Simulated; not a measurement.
Consider a (111) superlattice of 1 double layers of Si and 2 of Ge (both in the zinc blende type), in-plane lattice that of Ge; the cell holds Si2Ge4.

These are PBE (plane waves to 420 eV, PAW) values and carry that method's errors. Spin–orbit coupling is left out; PBE gaps are too small against experiment. Its k-point mesh 9×9×3, Fermi–Dirac width 0.01 eV.

**Question.** Predict its period and gap.

**Answer.** 
* **period**: 9.72 Å
* **in-plane lattice vector**: 4.075 Å
* **strain of bulk Si held on this lattice, in plane and along the normal**: +5.35 %, then -1.93 %
* **PBE gap of the superlattice over the mesh and listed points off it**: 0.11 eV
